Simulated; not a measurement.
Antifluorite Li₂S

Calculation: PBE-D3(BJ) (plane waves, PAW).

Settings: plane-wave cutoff 520 eV, 10×10×10 k mesh, Fermi–Dirac smearing 0.01 eV, scalar-relativistic PAW data made under PBE.

Cell (relaxed at this level):

Li2S has the cubic space group Fm-3m (No. 225), the anti-fluorite structure, Pearson symbol cF12. Lattice parameters: a = 5.5692 Å, b = 5.5692 Å, c = 5.5692 Å, α = 90.00°, β = 90.00°, γ = 90.00°. Li on 8c is surrounded by 4 S at 2.412 Å (tetrahedral). S on 4a sees 8 Li at 2.412 Å (cubic). (Neighbours: up to the widest gap in distance over summed covalent radii, below 1.35, at either atom; cation-cation and far metal-metal contacts left out.)
(The calculation used a cell of 3 atoms; values per cell refer to that cell.)

| Quantity | Result |
|---|---|
| bulk modulus B0 | 46.5 GPa |
| band gap | 3.34 eV (indirect) |
| smallest direct gap on the k points sampled | 4.63 eV |
| pressure derivative B′ of the bulk modulus | 3.9 |

Computed values are for the static lattice.

The program is a quantum-chemistry and plane-wave code.
